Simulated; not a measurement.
By hand: energy of one form of BN over another

We look at the energy of one form of BN over another. The value is E(A) − E(B), in meV per atom.

A: BN (wurtzite, P6₃mc), 4 atoms in the cell. Conventional cell: a = b = 2.5417 Å, c = 4.2036 Å, α = β = 90.00°, γ = 120.00°.

B: BN (P6₃/mmc), 4 atoms in the cell; this is a hypothetical stacking of flat BN layers, with N straight above N and B above the ring centres. Ordinary hexagonal BN has the same space group but B above N, so the values below aren't relative to it.
```yaml
crystal:
  lattice:
    - [2.50580, 0.00000, 0.00000]
    - [-1.25290, 2.17009, 0.00000]
    - [0.00000, 0.00000, 7.10263]
  atoms:
    - { symbol: B, position: [0.66667, 0.33333, 0.75000] }
    - { symbol: B, position: [0.33333, 0.66667, 0.25000] }
    - { symbol: N, position: [0.00000, 0.00000, 0.75000] }
    - { symbol: N, position: [0.00000, 0.00000, 0.25000] }
```

Method: PAW, neutral cells at 0 K with nuclei at rest, on structures from PBE+D3(BJ). The program runs with its default PAW set. Other levels take these structures, unless marked own geometry.

Total energies of the cells in eV, at zero smearing width. They compare only within one column; the weights balance every element.

| cell | atoms | weight | PBE+D3(BJ) | r2SCAN+D4 (own geometry) |
|---|---|---|---|---|
| A: BN (wurtzite) | 4 | +1 | -1085.31729 | -1088.32891 |
| B: BN (P6₃/mmc) | 4 | −1 | -1085.33072 | -1088.47340 |

PBE+D3(BJ): (-1085.31729) − (-1085.33072) = 0.013 eV; dividing by 4 atoms gives 3 meV/atom.

r2SCAN+D4 (own geometry): (-1088.32891) − (-1088.47340) = 0.144 eV; dividing by 4 atoms gives 36 meV/atom.

What follows from the PBE+D3(BJ) value: Against the thermal energy at 300 K, k_BT = 25.9 meV, the difference of 3.4 meV per atom is 0.13 k_BT. To turn the order at 1000 K, where k_BT = 86.2 meV, the higher one would need 0.039 k_B per atom more entropy.
